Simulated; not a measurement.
Start of a relaxation of zinc-blende ZnSe (0 0 1) on zinc-blende InP (0 0 1) (film strained to the substrate, started from cuts of the bulks and a machine-learned relaxation; a hypothetical periodic stack without vacuum, with InP ending in P on both faces, so that P meets Se at one junction and Zn at the other), prepared with a machine-learned potential:

```xyz
19
Lattice="4.2144 0.0000 0.0083 0.0000 4.2144 -0.0470 0.0597 -0.6778 28.2175" Properties=species:S:1:pos:R:3 pbc="T T T"
In     0.0037    -0.1781     5.3062
In     2.0874     1.8976     2.3187
In     0.0027    -0.1203    11.2926
In     2.1164     1.9755     8.2743
In     2.1017     2.1971    14.2809
P     -0.0084     1.9079     3.8483
P      2.1779    -0.2324     0.9292
P      0.0062     1.9798     9.7575
P      2.1081    -0.1504     6.8183
P     -0.0186     1.4106    15.5145
P      2.1064    -0.0343    12.7396
Se     1.8373     0.1757    20.3182
Se     3.9078     2.2539    17.5780
Se     1.7925     0.2625    25.8220
Se     3.9247     2.3256    23.0469
Zn     1.8153     2.3023    21.6603
Zn     3.9526     0.2690    18.9977
Zn     1.8695     2.2772    27.1564
Zn     3.9084     0.2334    24.4104
```

Method: PBE (plane waves to 420 eV, PAW). No spin–orbit coupling; the runs are not spin-polarised. Its k-point mesh 6×6×1, Fermi–Dirac width 0.05 eV.

Held fixed: cell quantities a, b, gamma; free forces relaxed under 0.04 eV/Å.

### Question
What does it relax into, and how much energy is released?

### Answer
The energy falls by 1.234 eV, and the end has space group P1.

```xyz
19
Lattice="4.2114 0.0033 0.1570 0.0019 4.2122 -0.1424 1.0560 -1.3216 27.7783" Properties=species:S:1:pos:R:3 pbc="T T T"
In     0.7312    -0.5692     5.0310
In     2.9508     1.4348     2.0401
In     0.4994    -0.3686    10.9974
In     2.7259     1.6435     8.0244
In     2.6320     1.9528    14.0275
P      0.7885     1.4873     3.4882
P      3.0083    -0.7206     0.6507
P      0.5646     1.6906     9.4405
P      2.7807    -0.5127     6.6144
P      0.4492     1.3752    15.2986
P      2.5502    -0.2432    12.5679
Se     2.3058    -0.2107    20.2089
Se     3.9686     1.8511    17.5467
Se     2.0604    -0.0243    25.6705
Se     4.2652     1.9917    22.9498
Zn     2.2050     1.9430    21.5390
Zn     4.5181    -0.1859    18.9205
Zn     2.0034     2.1317    27.0470
Zn     4.2163    -0.0668    24.4221
```
